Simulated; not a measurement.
We look at the formation energy of Li2S (anti-fluorite, Fm-3m) from the elements. Reaction: S (Fddd) + 2 Li (bcc) → Li2S (anti-fluorite). Negative: the products are lower in energy. The value is per atom of the solid.

Li2S (anti-fluorite, Fm-3m), 3 atoms in the cell. Conventional cell: a = 5.569 Å, b = 5.569 Å, c = 5.569 Å, α = 90.00°, β = 90.00°, γ = 90.00°.

Method: PAW, neutral cells at 0 K with nuclei at rest, on structures from PBE+D3(BJ). The program runs with its default PAW set. Other levels take these structures. The lattices are those relaxed with PBE+D3(BJ), so at other levels the solids can be strained, which adds to the spread. Larger cells are relaxed from a start prepared with the learned potential CHGNet, on a coarser mesh till forces fall under 0.03 eV/Å, which some starts already meet. A dispersion term (D3(BJ), or D4 for r2SCAN) was computed beside these levels and is taken off wherever the name lacks it.

Measured enthalpy at 298 K, from tabulated formation enthalpies: -1.52 eV/atom (as tabulated in Zhang and co-workers, 2018, doi:10.1038/s41524-018-0065-z). It holds thermal and zero-point parts that the computed values lack, which would shift all levels alike, taken here as about 0.04 eV/atom at most.

Question: Give the error of each level (LDA, PBEsol, r2SCAN) against measurement.

Answer: 
```
Level   computed (eV/atom)  computed less measured
------  ------------------  ----------------------
r2SCAN               -1.52                    0.00
LDA                  -1.43                    0.09
PBEsol               -1.36                    0.16
```

r2SCAN comes closest here; PBEsol misses by 0.16 eV/atom.
